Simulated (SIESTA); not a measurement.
## SIESTA run on the (001) slab of Na (cut from a parent of space group no. 229; 6 atoms in the cell): self-consistent single point

Method of the run: GGA PBE, numerical atomic orbitals TZP, PseudoDojo PBE standard norm-conserving potentials (rewritten from UPF to PSML) (SIESTA).

Input as run:

```
# files in the folder: Na.psml (PseudoDojo PBE standard)
SystemName  Na
SystemLabel siesta

NumberOfAtoms                6
NumberOfSpecies              1
%block ChemicalSpeciesLabel
  1 11 Na
%endblock ChemicalSpeciesLabel
LatticeConstant              1.0 Ang
%block LatticeVectors
     4.148716000    0.000000000    0.000000000
     0.000000000    4.148716000    0.000000000
     0.000000000    0.000000000   26.520100000
%endblock LatticeVectors
AtomicCoordinatesFormat      ScaledCartesian
%block AtomicCoordinatesAndAtomicSpecies
     0.000000000    0.000000000   10.103998979  1
     2.074358000    2.074358000    8.000000326  1
     0.000000000    0.000000000   14.312102367  1
     2.074358000    2.074358000   12.208103713  1
     0.000000000    0.000000000   18.520099674  1
     2.074358000    2.074358000   16.416101021  1
%endblock AtomicCoordinatesAndAtomicSpecies

XC.functional                GGA
XC.authors                   PBE
PAO.BasisSize                TZP
PAO.EnergyShift              0.01 Ry
MeshCutoff                   350 Ry
%block kgrid.MonkhorstPack
    5   0   0  0.0
    0   5   0  0.0
    0   0   1  0.0
%endblock kgrid.MonkhorstPack
OccupationFunction           MP
OccupationMPOrder            0
ElectronicTemperature        0.272 eV

MaxSCFIterations             150
SCF.Mixer.Method             Pulay
SCF.Mixer.Weight             0.2
SCF.Mixer.History            6
SCF.DM.Tolerance             1.0E-04
Diag.ParallelOverK           true
WriteForces                  true
```

The program printed (abridged):

```
reinit: Reading from file input.fdf

reinit: System Name: Na
reinit: System Label: siesta

coor:   Atomic-coordinates input format  =     Cartesian coordinates
coor:                                          (in units of alat)

siesta: Atomic coordinates (Bohr) and species
siesta:      0.00000   0.00000  19.09379  1        1
siesta:      3.91997   3.91997  15.11781  1        2
siesta:      0.00000   0.00000  27.04595  1        3
siesta:      3.91997   3.91997  23.06997  1        4
siesta:      0.00000   0.00000  34.99792  1        5
siesta:      3.91997   3.91997  31.02193  1        6

siesta: System type = slab

initatomlists: Number of atoms, orbitals, and projectors:      6    60    48

siesta: ******************** Simulation parameters ****************************
redata: Spin configuration                          = none
redata: Time-Reversal Symmetry                      = T
redata: Number of Atomic Species                    =        1
redata: Mesh Cutoff                                 =   350.0000 Ry
redata: Net charge of the system                    =     0.0000 |e|
redata: Min. number of SCF Iter                     =        0
redata: Max. number of SCF Iter                     =      150
redata: SCF convergence failure will abort job
redata: SCF mix quantity                            = Hamiltonian
redata: Mix DM or H after convergence               =   F
redata: Recompute H after scf cycle                 =   F
redata: Mix DM in first SCF step                    =   T
redata: No kicks to SCF
redata: DM Mixing Weight for Kicks                  =     0.5000
redata: Require Harris convergence for SCF          =   F
redata: Harris energy tolerance for SCF             =     0.000100 eV
redata: Require DM convergence for SCF              =   T
redata: DM tolerance for SCF                        =     0.000100
redata: Require EDM convergence for SCF             =   F
redata: EDM tolerance for SCF                       =     0.001000 eV
redata: Require H convergence for SCF               =   T
redata: Hamiltonian tolerance for SCF               =     0.001000 eV
redata: Require (free) Energy convergence for SCF   =   F
redata: (free) Energy tolerance for SCF             =     0.000100 eV
redata: Using DFT-D3 dispersion                     =   F
redata: Using Saved Data (generic)                  =   F
redata: Method of Calculation                       = Diagonalization
redata: Electronic Temperature                      =  3156.4289 K
redata: Number of TDED substeps                     =        3
redata: Dynamics option                             = Single-point calculation
redata: Save all siesta data in one NC              =   F
redata: ***********************************************************************

%block SCF.Mixers
  Pulay
%endblock SCF.Mixers

%block SCF.Mixer.Pulay
  # Mixing method
  method pulay
  variant stable

  # Mixing options
  weight 0.2000
  weight.linear 0.2000
  history 6
%endblock SCF.Mixer.Pulay

DM_history_depth set to one: no extrapolation allowed by default for geometry relaxation
Size of DM history Fstack: 1
Total number of electrons:    54.000000
Total ionic charge:    54.000000

* ProcessorY, Blocksize:    1  61

* Orbital distribution balance (max,min):    60    60

 Kpoints in:           15 . Kpoints trimmed:           13

siesta: k-grid: Number of k-points = 13
siesta: k-points from Monkhorst-Pack grid
siesta: k-cutoff (effective) =    10.372 Ang
siesta: k-point supercell and displacements
siesta: k-grid:     5     0     0      0.000
siesta: k-grid:     0     5     0      0.000
siesta: k-grid:     0     0     1      0.000

diag: Algorithm                                     = D&C
diag: Parallel over k                               =   F
diag: Use parallel 2D distribution                  =   F
diag: Parallel block-size                           = 61
diag: Parallel distribution                         =     1 x     1
diag: Used triangular part                          = Lower
diag: Absolute tolerance                            =  0.100E-15
diag: Orthogonalization factor                      =  0.100E-05
diag: Memory factor                                 =  1.0000

superc: Internal auxiliary supercell:     5 x     5 x     1  =      25
superc: Number of atoms, orbitals, and projectors:    150   1500   1200

                        Single-point calculation

superc: Internal auxiliary supercell:     5 x     5 x     1  =      25
superc: Number of atoms, orbitals, and projectors:    150   1500   1200

outcell: Unit cell vectors (Ang):
        4.148716    0.000000    0.000000
        0.000000    4.148716    0.000000
        0.000000    0.000000   26.520100

outcell: Cell vector modules (Ang)   :    4.148716    4.148716   26.520100
outcell: Cell angles (23,13,12) (deg):     90.0000     90.0000     90.0000
outcell: Cell volume (Ang**3)        :    456.4598
new_DM -- step:     1
Initializing Density Matrix...

Attempting to read DM from file... Failed...
DM filled with atomic data:

InitMesh: MESH = 48 x 48 x 300 = 691200
InitMesh: Mesh cutoff (required, used) =   350.000   353.667 Ry

stepf: Methfessel-Paxton step function
       Using Hermite-Gauss polynomials of order  0

        iscf     Eharris(eV)        E_KS(eV)     FreeEng(eV)     dDmax    Ef(eV) dHmax(eV)
   scf:    1    -7458.296249    -7458.113270    -7458.267373  0.898778 -2.992624  3.850585
   scf:    2    -7455.841163    -7458.056344    -7458.191721  0.166679 -2.623835  6.315591
   scf:    3    -7458.831763    -7458.727177    -7458.867908  0.037158 -2.784363  1.609204
   scf:    4    -7458.824212    -7458.783613    -7458.919387  0.155442 -2.728990  0.340092
   scf:    5    -7458.765171    -7458.775814    -7458.910111  0.009147 -2.712110  0.577518
   scf:    6    -7458.782712    -7458.779713    -7458.915164  0.006253 -2.725805  0.533770
   scf:    7    -7458.784407    -7458.784798    -7458.923344  0.015276 -2.763042  0.029739
   scf:    8    -7458.784561    -7458.784731    -7458.923351  0.001495 -2.766968  0.032067
   scf:    9    -7458.784652    -7458.784707    -7458.923385  0.000646 -2.767447  0.001010
   scf:   10    -7458.784703    -7458.784705    -7458.923385  0.000069 -2.767452  0.000663

SCF Convergence by DM+H criterion
max |DM_out - DM_in|         :     0.0000686301
max |H_out - H_in|      (eV) :     0.0006627631
SCF cycle converged after 10 iterations

Using DM_out to compute the final energy and forces

siesta: E_KS(eV) =            -7458.7847

siesta: E_KS - E_eggbox =     -7458.7847

siesta: Atomic forces (eV/Ang):
     1   -0.000000   -0.000000   -0.053637
     2   -0.000000   -0.000000   -0.084858
     3   -0.000000    0.000000    0.004206
     4   -0.000000   -0.000000   -0.004568
     5   -0.000000    0.000000    0.084851
     6   -0.000000   -0.000000    0.053694
   Tot   -0.000000   -0.000000   -0.000312
   Max    0.084858
   Res    0.033499    sqrt( Sum f_i^2 / 3N )
   Max    0.084858    constrained

Stress tensor Voigt[x,y,z,yz,xz,xy] (kbar):        2.27        2.27       -2.90       -0.00       -0.00        0.00
(Free)E + p*V (eV/cell)    -7459.0802
Target enthalpy (eV/cell)    -7458.9234

siesta: Program's energy decomposition (eV):
siesta: Ebs     =     -1691.689989
siesta: Eions   =      8932.980399
siesta: Ena     =       436.761295
siesta: Ekin    =      4544.231801
siesta: Enl     =     -2417.892253
siesta: Eso     =         0.000000
siesta: Edftu   =         0.000000
siesta: DEna    =        30.164314
siesta: DUscf   =         0.664014
siesta: DUext   =         0.000000
siesta: Ex      =     -1059.433912
siesta: Ec      =       -60.299567
siesta: Exc     =     -1119.733478
siesta: Eharris =     -7458.784703
siesta: Etot    =     -7458.784705
siesta: FreeEng =     -7458.923385

siesta: Atomic forces (eV/Ang):
siesta:      1   -0.000000   -0.000000   -0.053637
siesta:      2   -0.000000   -0.000000   -0.084858
siesta:      3   -0.000000    0.000000    0.004206
siesta:      4   -0.000000   -0.000000   -0.004568
siesta:      5   -0.000000    0.000000    0.084851
siesta:      6   -0.000000   -0.000000    0.053694
siesta: ----------------------------------------
siesta:    Tot   -0.000000   -0.000000   -0.000312

siesta: Stress tensor (static) (eV/Ang**3):
siesta:     0.001420    0.000000   -0.000000
siesta:     0.000000    0.001420   -0.000000
siesta:    -0.000000   -0.000000   -0.001809

siesta: Cell volume =        456.459836 Ang**3

siesta: Pressure (static):
siesta:                Solid            Molecule  Units
siesta:          -0.00000374         -0.00001361  Ry/Bohr**3
siesta:          -0.00034358         -0.00124957  eV/Ang**3
siesta:          -0.55046950         -2.00203022  kBar

siesta: Electric dipole (a.u.)  =    0.000000   -0.000000    0.000021
siesta: Electric dipole (Debye) =    0.000000   -0.000000    0.000054
```

The run converged in 10 iterations.

The starting cell comes from a database of computed structures (which also holds hypothetical and non-ambient phases and stackings), without a prior relaxation at this level. The slab is cut from that crystal, and its faces are unrelaxed. Its lattice was rescaled in the plane by a random factor within 2.5 % of one. Values carry the incompleteness of an atom-centred basis.

Cost on one core of a shared machine: roughly 30 s.
